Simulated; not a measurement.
Model: Si(100) 2x1 dimer surface, one row of 4 dimers, 5 layers, bottom layer H-capped and fixed, every top atom capped by H; cell 7.7 x 15.3 Å; two neighbouring H replaced by OH; about 5 Å thick over the host's atoms, 24 atoms held; the lower dihydride is canted and the layers over it are shifted sideways by a few tenths of an Å, alike in all states. Method: PBE-D3(BJ) (plane waves to 420 eV, PAW). Sampling: 2x1x1 k points. The slab states were run without spin polarisation. A thicker slab, a larger cell or a denser mesh can move such energies by a tenth of an eV or more. All energies are electronic energies at 0 K, without vibrations. Each state was relaxed from one prepared geometry.

One H2O a cell is brought to the surface left by an earlier step (BH3 exchanges a ligand with a surface O-H group and H2 forms), after H2 has left. Relaxed result near the molecule:

| atom | x (Å) | y (Å) | z (Å) |
|---|---|---|---|
| Si(34) | 4.120 | 8.283 | 7.601 |
| Si(35) | 4.055 | 12.141 | 7.544 |
| Si(38) | 4.714 | 10.206 | 6.378 |
| H(61) | 4.580 | 12.197 | 8.973 |
| O(62) | 4.773 | 8.239 | 9.125 |
| O(64) | 8.998 | 8.353 | 9.292 |
| H(65) | 8.067 | 8.502 | 9.548 |
| B(a0) | 5.800 | 9.080 | 9.642 |
| H(a1) | 6.506 | 8.532 | 10.473 |
| H(a3) | 6.387 | 9.789 | 8.833 |
| O(b0) | 4.979 | 10.231 | 10.571 |
| H(b1) | 4.742 | 10.985 | 9.971 |
| H(b2) | 4.133 | 9.799 | 10.810 |

What is the adsorption energy against the free H2O and the slab before, and how much of it is dispersion?

-0.60 eV (negative: bound); the D3 term gives -0.15 eV of it. Its closest contacts to the rest of the cell: H(b1)...H(61) 1.58 Å, O(b0)...B(a0) 1.69 Å, H(b2)...B(a0) 2.16 Å.

Here BH3 is the monomer.
